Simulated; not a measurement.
An H-capped SiC nanowire along [111], 38 atoms a period besides the caps, relaxed period 7.671 Å, atoms relaxed at each strain.

```tsv
strain	energy (meV a period)	axial force (nN)
-0.015	+105.6	-2.97
+0.015	+100.8	+2.76
```

Method: PBE (plane waves to 420 eV, PAW). Mesh 1×1×4. No spin polarisation. Periodic along z alone, with about 11 Å of vacuum beside it. An idealised model, cut from the bulk lattice. Symmetry and one short period hold its shape; lower forms weren't sought. Buckling under compression is shut out by symmetry and the short period. Energies are free energies at a Fermi–Dirac width of 0.02 eV, from the unstrained cell.

Largest distance between nuclei across the axis 9.6 Å.

Question: Work out the axial stiffness dF/dε in two ways, and what it means for a modulus.

Answer: From the forces: (+2.76 − (-2.97))/0.030 = 191 nN. From the energies: (E₊ + E₋)/(ε² c) = 0.2064 eV/(0.015² × 7.671 Å) = 119.6 eV/Å = 192 nN. The two agree to within 1 %. A modulus needs an area, which is a convention at this size: a disc as wide as the nuclei (9.6 Å) gives 264 GPa, one 2.5 Å wider 166 GPa.
